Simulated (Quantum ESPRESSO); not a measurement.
**Input and output of a self-consistent single point for GeSe (Pnma, 8 atoms in the cell) (Quantum ESPRESSO)**

Method: PBE, PSlibrary ultrasoft (PBE) pseudopotentials (plane waves; Quantum ESPRESSO 7.5).

The input file:

```fortran
&CONTROL
   calculation = 'scf'
   prefix = 'scf'
   outdir = './tmp'
   pseudo_dir = './'
   verbosity = 'high'
   tprnfor = .true.
   tstress = .true.
/
&SYSTEM
   ibrav = 0
   nat = 8
   ntyp = 2
   ecutwfc = 30
   ecutrho = 180
   occupations = 'smearing'
   smearing = 'gaussian'
   degauss = 0.000734986
/
&ELECTRONS
   conv_thr = 1e-10
   mixing_beta = 0.3
/
ATOMIC_SPECIES
Ge    72.6300  Ge.pbe-n-rrkjus_psl.1.0.0.UPF
Se    78.9710  Se.pbe-n-rrkjus_psl.1.0.0.UPF
CELL_PARAMETERS {angstrom}
  11.335948000     0.000000000     0.000000000
   0.000000000     3.814079000     0.000000000
   0.000000000     0.000000000     4.697477000
ATOMIC_POSITIONS {angstrom}
Ge    1.463470887    0.953519750    0.558999763
Ge    9.872477113    2.860559250    4.138477237
Ge    4.204503113    2.860559250    2.907738263
Ge    7.131444887    0.953519750    1.789738737
Se    9.627393917    0.953519750    2.421408469
Se    1.708554083    2.860559250    2.276068531
Se    7.376528083    2.860559250    0.072669969
Se    3.959419917    0.953519750    4.624807031
K_POINTS {automatic}
2 4 3  0 0 0
```

The program printed (abridged):

```
     Message from routine setup:
     using ibrav=0 with symmetry is DISCOURAGED, use correct ibrav instead
     G-vector sticks info
     --------------------
     sticks:   dense  smooth     PW     G-vecs:    dense   smooth      PW
     Sum        2217    1483    437                55961    30501    4993

     bravais-lattice index     =            0
     lattice parameter (alat)  =      21.4218  a.u.
     unit-cell volume          =    1370.5939 (a.u.)^3
     number of atoms/cell      =            8
     number of atomic types    =            2
     number of electrons       =        40.00
     number of Kohn-Sham states=           24
     kinetic-energy cutoff     =      30.0000  Ry
     charge density cutoff     =     180.0000  Ry
     scf convergence threshold =      1.0E-10
     mixing beta               =       0.3000
     number of iterations used =            8  plain     mixing
     Exchange-correlation= PBE
                           (   1   4   3   4   0   0   0)

     crystal axes: (cart. coord. in units of alat)
               a(1) = (   1.000000   0.000000   0.000000 )
               a(2) = (   0.000000   0.336459   0.000000 )
               a(3) = (   0.000000   0.000000   0.414388 )

     reciprocal axes: (cart. coord. in units 2 pi/alat)
               b(1) = (  1.000000  0.000000  0.000000 )
               b(2) = (  0.000000  2.972132  0.000000 )
               b(3) = (  0.000000  0.000000  2.413199 )

     ./Ge.pbe-n-rrkjus_psl.1.0.0.UPF
     Pseudo is Ultrasoft + core correction, Zval =  4.0
     Using radial grid of 1207 points,  4 beta functions with:
     Q(r) pseudized with 0 coefficients

     ./Se.pbe-n-rrkjus_psl.1.0.0.UPF
     Pseudo is Ultrasoft + core correction, Zval =  6.0
     Using radial grid of 1211 points,  4 beta functions with:
     Q(r) pseudized with 0 coefficients

     atomic species   valence    mass     pseudopotential
   [... lines left out ...]
         1        Ge     tau(   1) = (  0.1291000  0.2500000  0.1190000  )
         2        Ge     tau(   2) = (  0.8709000  0.7500000  0.8810000  )
         3        Ge     tau(   3) = (  0.3709000  0.7500000  0.6190000  )
         4        Ge     tau(   4) = (  0.6291000  0.2500000  0.3810000  )
         5        Se     tau(   5) = (  0.8492800  0.2500000  0.5154700  )
         6        Se     tau(   6) = (  0.1507200  0.7500000  0.4845300  )
         7        Se     tau(   7) = (  0.6507200  0.7500000  0.0154700  )
         8        Se     tau(   8) = (  0.3492800  0.2500000  0.9845300  )

     number of k points=    12  Gaussian smearing, width (Ry)=  0.0007
                       cart. coord. in units 2pi/alat
        k(    1) = (   0.0000000   0.0000000   0.0000000), wk =   0.0833333
        k(    2) = (   0.0000000   0.0000000   0.8043998), wk =   0.1666667
        k(    3) = (   0.0000000   0.7430331   0.0000000), wk =   0.1666667
   [... 9 lines left out ...]

     Dense  grid:    55961 G-vectors     FFT dimensions: (  96,  32,  40)

     Smooth grid:    30501 G-vectors     FFT dimensions: (  80,  30,  32)

     Initial potential from superposition of free atoms

     starting charge      39.9967, renormalised to      40.0000
     Self-consistent Calculation

     iteration #  1     ecut=    30.00 Ry     beta= 0.30
     Davidson diagonalization with overlap

---- Real-time Memory Report at c_bands before calling an iterative solver
           101 MiB given to the printing process from OS
            71 MiB allocation reported by mallinfo(arena+hblkhd)
------------------
     ethr =  1.00E-02,  avg # of iterations =  2.1

     Threshold (ethr) on eigenvalues was too large:
     Diagonalizing with lowered threshold

     Davidson diagonalization with overlap

---- Real-time Memory Report at c_bands before calling an iterative solver
           122 MiB given to the printing process from OS
            91 MiB allocation reported by mallinfo(arena+hblkhd)
------------------
     ethr =  3.54E-04,  avg # of iterations =  2.2

     total energy              =    -130.53690883 Ry
     estimated scf accuracy    <       0.13398322 Ry

     iteration #  2     ecut=    30.00 Ry     beta= 0.30
     Davidson diagonalization with overlap

   [... lines left out ...]
------------------
     ethr =  6.48E-05,  avg # of iterations =  2.3

     total energy              =    -130.54853563 Ry
     estimated scf accuracy    <       0.00731865 Ry

   [... 8 blocks of this kind left out ...]

     iteration # 12     ecut=    30.00 Ry     beta= 0.30
     Davidson diagonalization with overlap

---- Real-time Memory Report at c_bands before calling an iterative solver
           133 MiB given to the printing process from OS
           102 MiB allocation reported by mallinfo(arena+hblkhd)
------------------
     ethr =  1.37E-11,  avg # of iterations =  2.0

     total energy              =    -130.54905303 Ry
     estimated scf accuracy    <          9.0E-10 Ry

     iteration # 13     ecut=    30.00 Ry     beta= 0.30
     Davidson diagonalization with overlap

---- Real-time Memory Report at c_bands before calling an iterative solver
           133 MiB given to the printing process from OS
           102 MiB allocation reported by mallinfo(arena+hblkhd)
------------------
     ethr =  2.24E-12,  avg # of iterations =  2.0
     End of self-consistent calculation

          k = 0.0000 0.0000 0.0000 (  3791 PWs)   bands (ev):

    -9.2221  -8.9923  -7.9537  -7.6107  -3.1082  -2.7028  -0.9205  -0.5950
     0.0129   1.2633   1.3113   1.6816   2.0415   2.3114   3.1621   3.2621
     3.6644   4.0354   4.1688   4.9899   5.8836   7.3158   7.4872   7.5534

     occupation numbers
     1.0000   1.0000   1.0000   1.0000   1.0000   1.0000   1.0000   1.0000
     1.0000   1.0000   1.0000   1.0000   1.0000   1.0000   1.0000   1.0000
     1.0000   1.0000   1.0000   1.0000   0.0000   0.0000   0.0000   0.0000

          k = 0.0000 0.0000 0.8044 (  3812 PWs)   bands (ev):

    -8.8386  -8.6261  -8.1497  -7.9075  -3.5232  -2.7925  -2.5696  -1.8545
     0.7519   2.1234   2.4861   2.7034   2.7166   2.9522   3.1902   3.2978
     3.4376   4.3278   4.4436   4.8134   6.1746   6.6022   6.6383   7.1670

     occupation numbers
     1.0000   1.0000   1.0000   1.0000   1.0000   1.0000   1.0000   1.0000
     1.0000   1.0000   1.0000   1.0000   1.0000   1.0000   1.0000   1.0000
     1.0000   1.0000   1.0000   1.0000   0.0000   0.0000   0.0000   0.0000

   [... 10 blocks of this kind left out ...]

     the Fermi energy is     5.0651 ev

!    total energy              =    -130.54905303 Ry
     estimated scf accuracy    <          7.1E-11 Ry
     smearing contrib. (-TS)   =      -0.00000000 Ry
     internal energy E=F+TS    =    -130.54905303 Ry

     The total energy is F=E-TS. E is the sum of the following terms:
     one-electron contribution =      10.98667249 Ry
     hartree contribution      =      11.59323582 Ry
     xc contribution           =     -51.76212553 Ry
     ewald contribution        =    -101.36683580 Ry

     convergence has been achieved in  13 iterations

     Forces acting on atoms (cartesian axes, Ry/au):

     atom    1 type  1   force =    -0.00511596    0.00000000   -0.00301143
     atom    2 type  1   force =     0.00511596    0.00000000    0.00301143
     atom    3 type  1   force =     0.00511596    0.00000000   -0.00301143
     atom    4 type  1   force =    -0.00511596    0.00000000    0.00301143
     atom    5 type  2   force =     0.00550926    0.00000000   -0.00343957
     atom    6 type  2   force =    -0.00550926    0.00000000    0.00343957
     atom    7 type  2   force =    -0.00550926    0.00000000   -0.00343957
     atom    8 type  2   force =     0.00550926   -0.00000000    0.00343957

     Total force =     0.017598     Total SCF correction =     0.000019

          total   stress  (Ry/bohr**3)                   (kbar)     P=        6.02
   0.00003590   0.00000000   0.00000000            5.28        0.00        0.00
   0.00000000   0.00008947   0.00000000            0.00       13.16        0.00
   0.00000000   0.00000000  -0.00000260            0.00        0.00       -0.38

   JOB DONE.
```

The run converged in 13 iterations.

The starting cell comes from a database of computed structures (which also holds hypothetical and non-ambient phases and stackings), without a prior relaxation at this level. Its lattice was rescaled by a random factor within 2.5 % of one.
